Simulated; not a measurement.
Alloy series in Mg3Sb2

The parent structure is Mg3Sb2 (space group P-3m1, No. 164; a = 4.5959 Å, c = 7.2716 Å).

The other end (x = 1) is Na3Sb2 (space group P-3m1, No. 164; a hypothetical phase, not in the database extracts checked): 33.22 Å³/atom, gap zero; this end may not be an ambient phase.

Na replaces a fraction x of Mg; each row is one arrangement (x, atoms in the cell, starting space group or random), fully relaxed.

Computed with plane-wave PAW DFT at the PBE level (unnamed code 420 eV), no spin-orbit coupling.

Notes on the quantities. mixing energy: to 0.01 eV only: unlike meshes or grids; against an end that may be hypothetical; deviation of the volume from the linear: Vegard-type) interpolation.

| change | band gap | mixing energy | deviation of the volume from the linear | shortest interatomic distance |
|---|---|---|---|---|
| base | 0.15 eV | – | – | 2.847 Å |
| x(Na) = 0.167, 10 atoms, P-3m1 | zero | -0.03 eV/atom | ___ | ___ |
| x(Na) = 0.167, 10 atoms, Pm | zero | +0.03 eV/atom | -1.9 % | 2.828 Å |
| x(Na) = 0.333, 10 atoms, P2/m | zero | +0.05 eV/atom | -4.5 % | 2.869 Å |
| x(Na) = 0.333, 10 atoms, Pm | 0.28 eV | -0.04 eV/atom | +1.2 % | 2.721 Å |
| x(Na) = 0.5, 10 atoms, P3m1 (arrangement B) | zero | +0.07 eV/atom | -4.9 % | 2.959 Å |
| x(Na) = 0.5, 10 atoms, P3m1 (arrangement A) | zero | +0.02 eV/atom | -3.9 % | 2.906 Å |
| x(Na) = 0.5, 10 atoms, C2/m | zero | -0.03 eV/atom | -0.3 % | 2.870 Å |

**Question.** Some entries are withheld; estimate them.

**Answer.** 
- x(Na) = 0.167, 10 atoms, P-3m1, deviation of the volume from the linear: +1.3 %
- x(Na) = 0.167, 10 atoms, P-3m1, shortest interatomic distance: 2.830 Å

Each cell is one ordered arrangement of few atoms, which overstates ordering effects compared with a random alloy. Spin-orbit coupling, missing from the scalar runs, can matter with Sb. Whether these cells are dynamically stable was not tested. All final runs are without spin polarisation. An odd electron count without spin: NaMg5Sb4, Na3Sb2 and Na3Mg3Sb4. Na3Sb2 changed shape or symmetry markedly on relaxing and may have left the parent's structure type. In both P3m1 arrangements at x(Na) = 0.5 the cell changed shape so far that it is another structure. The Pm cell at x(Na) = 0.333 sheared strongly, and in it and in the C2/m cell at x(Na) = 0.5 some Sb atoms moved together into Sb–Sb pairs, so these two have also left the parent's structure. PBE tends to underestimate gaps, so the small gaps of Mg3Sb2 and of the Pm cell at x(Na) = 0.333 are probably too low. The zero gap of the P2/m cell at x(Na) = 0.333 fits its electron count: Na brings one electron fewer than Mg, which leaves holes in the Sb valence band.
